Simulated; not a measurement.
The starting structures come from a database of crystals and need not be the phases stable at ambient conditions.

 Where the default PAW files enter, the runs use the earlier of the program's two default sets.

# Evanescent states of NaSe (P6_3/mmc, not sure to be the ambient phase, 8 atoms a cell, 25.2 Å³ an atom) along the normal of (001)

These are r2SCAN (plane waves, PAW) values and carry that method's errors.

No gap correction and no spin-orbit coupling.

Energies count from the valence-band top; κ is the least over a 12×12 mesh across the current.

| E (eV) | κ (1/Å) | where |
|---|---|---|
| 0.03 | 0.092 | Γ |
| 0.09 | 0.154 | off Γ |
| 0.15 | 0.188 | Γ |
| 0.21 | … | Γ |
| 0.27 | … | Γ |
| 0.33 | … | Γ |
| 0.39 | … | Γ |
| 0.45 | … | Γ |
| 0.51 | … | Γ |
| 0.57 | … | Γ |
| 0.63 | … | Γ |
| 0.69 | 0.097 | Γ |
| 0.75 | 0.076 | Γ |
| 0.81 | 0.044 | Γ |

**Question.** What belongs in the gaps?

**Answer.** 
- 0.21, κ (1/Å): 0.181
- 0.27, κ (1/Å): 0.175
- 0.33, κ (1/Å): 0.167
- 0.39, κ (1/Å): 0.159
- 0.45, κ (1/Å): 0.150
- 0.51, κ (1/Å): 0.139
- 0.57, κ (1/Å): 0.127
- 0.63, κ (1/Å): 0.114
